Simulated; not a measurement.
**A computed series for MgSe: response to strain**

Base system: MgSe in the rock salt structure (space group Fm-3m, No. 225; a = 5.450 Å). Axes: x, y, z lie along the cube axes.

Strains are applied to the cell and any free atomic positions relax; under biaxial strain the out-of-plane vector relaxes too.

The values are results of PBEsol, PAW, 420 eV (scalar-relativistic without spin-orbit coupling), not measurements.

```csv
"biaxial strain, plane normal [001], relaxed out of plane (%)",out-of-plane strain (%)
-3,1.69
-2.5,1.40
-2,1.11
-1.5,0.82
-1,0.55
-0.5,?
0,0.00
```

Problem. Fit ε⊥ = −νε + γε² (strains in %) to the rows shown and predict the withheld row.

Solution. Least squares on the printed values gives ν = 0.54 (the biaxial Poisson response) and γ = 0.009 (largest residual 0.01 %); this predicts 0.27 %, and the run gives 0.27 %, in agreement.

Stability against distortions was not tested.
